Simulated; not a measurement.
Where the default PAW files enter, the runs use the earlier of the program's two default sets.

Consider the following.

```
Al2O3
1.0
    4.80503     0.00000     0.00000
   -2.40252     4.16128     0.00000
    2.40251     1.38709     4.37208
Al O
4 6
Direct
  0.70420   0.85210   0.44370
  0.29580   0.14790   0.55630
  0.29580   0.64790   0.05630
  0.70420   0.35210   0.94370
  0.50000   0.44386   0.75000
  0.50000   0.55614   0.25000
  0.80614   0.05614   0.75000
  0.19386   0.94386   0.25000
  0.19386   0.75000   0.75000
  0.80614   0.25000   0.25000
```

Space group of this cell: R-3c, corundum. The cell is taken as given; by r2SCAN its mean pressure is -7.1 GPa.

Level of theory: r2SCAN (plane waves, PAW).

The current runs along the normal of the first two printed vectors; no spin-orbit coupling. Scaled by the factor s: both lengths across the current (ions clamped). The meshes follow the cell: 10×10×10 and 12×12 across at s = 0.98, 8×8×8 and 12×12 across at s = 1.00, 8×8×8 and 12×12 across at s = 1.02.

```tsv
s	mean pressure (GPa)	slowest mid-gap decay constant κ (1/Å)
0.98	3.2	?
1.00	-7.1	0.392
1.02	-15.6	0.372
```

### Question
Take the slope of the slowest mid-gap decay constant κ against ln s from the two given rows, extrapolate to s = 0.98, and say what the run there gives.

### Answer
Slope = (0.372 − 0.392) / ln 1.02 = -1.01 1/Å. The line gives 0.392 + (-1.01) × ln 0.98 = 0.412 1/Å. The run gives 0.410 1/Å, on the line to within the rounding and the energy grid of the runs.
